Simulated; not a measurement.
Electronic density of states of amorphous Zn₁₂As₁₂Te₃₆, density 5.92 g/cm³, on a 2×2×2 Γ-centred mesh with a Gaussian width of 0.1 eV; energies count from the Fermi level. Cell and mesh are small, so fine structure isn't converged. Computed with PBE-D3(BJ), scalar-relativistic without spin-orbit coupling, PAW (unnamed code default set, large-core Te) (plane waves to 420 eV). Sampling: a 2×2×2 Γ-centred mesh; Fermi-Dirac width 0.05 eV; no spin polarisation. By band count, filled and empty levels are 0.06 eV apart on this mesh. The smearing partly fills the levels next to this small gap, and the Gaussian width hides it in the curve, so the states at the Fermi level don't show the material to be a metal.

It comes from a melt-quench run on a machine-learned potential (CHGNet), relaxed afterwards by DFT. The hot cell started wider than the set density and was brought back towards it in steps. It is the lowest in DFT energy of 3 quenches. It is a model cell: composition and starting density were chosen by hand, and all elements were melted together. The geometry includes D3(BJ) dispersion. Its density started from a set value of 5.70 and ended at 5.92 g/cm³. Cooling (nominally 79 K/ps over its main leg) ran many orders faster than in experiment, which tends to leave more defects and strain. Values belong to this one cell and scatter from quench to quench. Volume and shape were free in the relaxation. On a 2×2×2 Γ-centred mesh force components of up to 0.29 eV/Å stay, since the relaxation ran on one k-point at (1/4, 1/4, 1/4).

(E - EF (eV), states/(eV atom)): (-12.00, 0.43); (-11.90, 0.46); (-11.80, 0.44); (-11.70, 0.45); (-11.60, 0.42); (-11.50, 0.35); (-11.40, 0.34); (-11.30, 0.38); (-11.20, 0.40); (-11.10, 0.44); (-11.00, 0.42); (-10.90, 0.37); (-10.80, 0.34); (-10.70, 0.38); (-10.60, 0.40); (-10.50, 0.47); (-10.40, 0.48); (-10.30, 0.45); (-10.20, 0.42); (-10.10, 0.40); (-10.00, 0.38); (-9.90, 0.36); (-9.80, 0.28); (-9.70, 0.26); (-9.60, 0.25); (-9.50, 0.22); (-9.40, 0.23); (-9.30, 0.15); (-9.20, 0.06); (-9.10, 0.16); (-9.00, 0.24); (-8.90, 0.17); (-8.80, 0.06); (-8.70, 0.01); (-8.60, 0.01); (-8.50, 0.07); (-8.40, 0.16); (-8.30, 0.09); (-8.20, 0.11); (-8.10, 0.17); (-8.00, 0.06); (-7.90, 0.00); (-7.80, 0.00); (-7.70, 0.00); (-7.60, 0.00); (-7.50, 0.01); (-7.40, 0.21); (-7.30, 1.23); (-7.20, 3.04); (-7.10, 4.37); (-7.00, 4.60); (-6.90, 3.57); (-6.80, 2.12); (-6.70, 0.76); (-6.60, 0.08); (-6.50, 0.00); (-6.40, 0.00); (-6.30, 0.00); (-6.20, 0.00); (-6.10, 0.00); (-6.00, 0.00); (-5.90, 0.00); (-5.80, 0.02); (-5.70, 0.13); (-5.60, 0.26); (-5.50, 0.32); (-5.40, 0.42); (-5.30, 0.47); (-5.20, 0.55); (-5.10, 0.64); (-5.00, 0.62); (-4.90, 0.60); (-4.80, 0.58); (-4.70, 0.60); (-4.60, 0.61); (-4.50, 0.58); (-4.40, 0.56); (-4.30, 0.59); (-4.20, 0.60); (-4.10, 0.57); (-4.00, 0.52); (-3.90, 0.57); (-3.80, 0.55); (-3.70, 0.52); (-3.60, 0.58); (-3.50, 0.59); (-3.40, 0.56); (-3.30, 0.59); (-3.20, 0.54); (-3.10, 0.53); (-3.00, 0.61); (-2.90, 0.67); (-2.80, 0.64); (-2.70, 0.64); (-2.60, 0.69); (-2.50, 0.67); (-2.40, 0.69); (-2.30, 0.70); (-2.20, 0.70); (-2.10, 0.73); (-2.00, 0.76); (-1.90, 0.77); (-1.80, 0.75); (-1.70, 0.73); (-1.60, 0.75); (-1.50, 0.79); (-1.40, 0.77); (-1.30, 0.70); (-1.20, 0.67); (-1.10, 0.70); (-1.00, 0.71); (-0.90, 0.64); (-0.80, 0.59); (-0.70, 0.61); (-0.60, 0.58); (-0.50, 0.50); (-0.40, 0.47); (-0.30, 0.50); (-0.20, 0.53); (-0.10, 0.37); (0.00, 0.18); (0.10, 0.08); (0.20, 0.12); (0.30, 0.22); (0.40, 0.25); (0.50, 0.24); (0.60, 0.30); (0.70, 0.37); (0.80, 0.43); (0.90, 0.45); (1.00, 0.44); (1.10, 0.51); (1.20, 0.55); (1.30, 0.54); (1.40, 0.48); (1.50, 0.50); (1.60, 0.57); (1.70, 0.54); (1.80, 0.51); (1.90, 0.56); (2.00, 0.61); (2.10, 0.61); (2.20, 0.56); (2.30, 0.59); (2.40, 0.54); (2.50, 0.54); (2.60, 0.57); (2.70, 0.57); (2.80, 0.62)
